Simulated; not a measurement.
## TaC under a change: P = 15 GPa

Consider TaC in the rock salt structure (space group Fm-3m, No. 225; a = 4.476 Å).

It is then changed as follows: cell and atoms relaxed at P = 15 GPa.

The values are results of Kohn–Sham DFT with the PBE functional, run with PAW and 420 eV plane waves, without spin-orbit coupling, not measurements. Γ-centred 18×18×18 mesh, Fermi–Dirac width 0.05 eV.

| quantity | base | changed | shift |
|---|---|---|---|
| volume per atom | 11.21 Å³ | 10.74 Å³ | -0.46 Å³ |
| enthalpy H = E + PV relative to the base's energy | – | +1.03 eV/atom | – |
| band gap | zero | zero | – |

Cost of the whole job for the changed cell (relaxation, final SCF and bands): about 30 core-seconds (a rough figure).

Relaxations keep the symmetry of their start, so a distortion to a lower symmetry or another phase is not found. So far from ambient conditions the real material may have changed phase.
